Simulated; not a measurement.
The parent structure is Cd in the hcp (Mg type) structure (space group P6_3/mmc, No. 194; a = 3.029 Å, c = 5.759 Å; relaxed with 0.1 eV smearing). Axes: x lies along a and z along c of the hexagonal cell.

Method: PBE/PAW, no SOC.

Modification: the cell is compressed by 0.50 % along x with no lateral relaxation, atoms relaxed at fixed cell.

Q: Predict the new energy relative to the base.

A: The energy is nearly the same.

Q: How does this affect the stress?

A: The stress (xx, yy, zz, yz, xz, xy; compression positive) amounts to (0.4, 0.2, 0.2, 0.0, 0.0, 0.0) GPa.

The cells carry an imposed strain or load. Stability against distortions was not tested.
